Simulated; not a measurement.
MgSe: strain along the normal

MgSe (rock salt, Fm-3m, 20.485 Å³/atom at rest) under an equal strain ε in the (001) plane with the normal axis free, as in a coherent film. r2SCAN in a plane-wave DFT program (PAW, default set), 500 eV, 10×10×10 Γ-centred mesh, Fermi-Dirac smearing 0.05 eV; ions are relaxed within the symmetry of each cell.

Here s stands for strain and y for normal strain.

```
strain (%)  normal strain (%)
----------  -----------------
-1.50                    0.91
-1.00                    0.60
-0.50                    0.28
0.00                     0.00
0.50                    -0.30
1.00                    -0.59
1.50                    -0.87
3.00                        ?
```

The 7 complete rows are fitted with a straight line, y against s. Means: s 0, y 0.004. About the means, the sum of products is -4.1500 and the sum of squares of s is 7.0000; the slope is their ratio. Least squares gives y = 0.004 - 0.5929·s. Residuals (row less fit): 0.017, 0.003, -0.020, -0.004, -0.008, -0.001, 0.015; standard error 0.014 (degrees of freedom: 5). The slope, -0.59 ± 0.01, is the elastic response of the normal axis, −2C12/C11 for this plane.

**Question.** Predict the withheld y at s = 3.00 from the fit, and compare with the calculation.

**Answer.** y = 0.004 - 0.5929 × 3.0 = -1.775%. The calculation gives -1.69%, 0.085% above the prediction (3.3 % of the range of y in the table with the withheld value included). The row lies outside the fitted rows, so this is an extrapolation. From the scatter of the fitted rows alone, a prediction at this place has a standard error of 0.022%, so the miss is 3.9 times that.

One order more, fitted to all 13 runs of the series, follows each within 0.01, so the miss is the next term of a smooth law. Rows are the converged runs of the series near zero and its far end; series whose fitted rows scatter by over a few per cent of the range, as at a crossing or softening among them, aren't shown in this form. Most that stay on the fit to the last digits aren't either.
